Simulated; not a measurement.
**W on a Ga site (surface) in a 2x2 cell of the 1x1 (10-10) surface of wurtzite GaN (cut with top plane Ga + N)**

Host crystal: wurtzite GaN, with a band gap (PBE, scalar-relativistic without spin-orbit coupling).

All values below come from PBE (plane waves to 420 eV, PAW).

Model: 64-atom slab, 9.3 Å thick at the start (thin: gaps and levels are the slab's own), 3x2x1 mesh, Fermi-Dirac 0.01 eV, dipole correction, 16 atoms held, the rest relaxed; held to the start's symmetry, so lower structures may exist; spin-polarised, ending with about 0.7 μB a cell, a fractional value set by overlapping bands on this coarse mesh and not a converged moment; orders that need a larger cell were not tried, no spin-orbit, no U.

* **formation energy against alpha gallium, bcc W**: 2.02 eV
* **change of the step from the bottom to the top vacuum level, against the clean slab**: 0.077 eV
* **energy released by relaxation**: 0.61 eV
* **largest move of a host atom**: 0.76 Å
